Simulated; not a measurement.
Base system: an 8-atom supercell of Ta in the bcc (W type) structure (space group Im-3m, No. 229) at its relaxed geometry.

```
CELL_PARAMETERS angstrom
     -3.31959     3.31959     3.31959
      3.31959    -3.31959     3.31959
      3.31959     3.31959    -3.31959
ATOMIC_POSITIONS crystal
  Ta 0.00000 0.00000 0.00000
  Ta 0.00000 0.00000 0.50000
  Ta 0.00000 0.50000 0.00000
  Ta 0.00000 0.50000 0.50000
  Ta 0.50000 0.00000 0.00000
  Ta 0.50000 0.00000 0.50000
  Ta 0.50000 0.50000 0.00000
  Ta 0.50000 0.50000 0.50000
```

Computed with Kohn–Sham DFT with the PBE functional, run with PAW and 420 eV plane waves, scalar-relativistic without spin-orbit coupling.

Base values:

```
Quantity     Value
--------  --------
Pressure  -0.1 GPa
```

Now apply this change: one Ta atom is replaced by Zr, atoms relaxed at fixed cell, starting from a slightly rattled geometry.

Q: Estimate the effect on the pressure and largest displacement of a host atom from its site in the perfect cell.

A: The pressure increases by 4.7 GPa, from -0.1 GPa to 4.6 GPa; the largest displacement of a host atom from its site in the perfect cell amounts to 0.00 Å. Symmetry forces this zero: in this small cell every atom sits on an inversion centre, so the neighbours of Zr cannot relax outwards or inwards as they could around a dilute defect.

In so small a cell the defect repeats every few ångströms: this is an ordered compound, not a dilute defect. The final runs are not spin-polarised. An odd electron count without spin: ZrTa7. The defect cell is not spin-polarised.
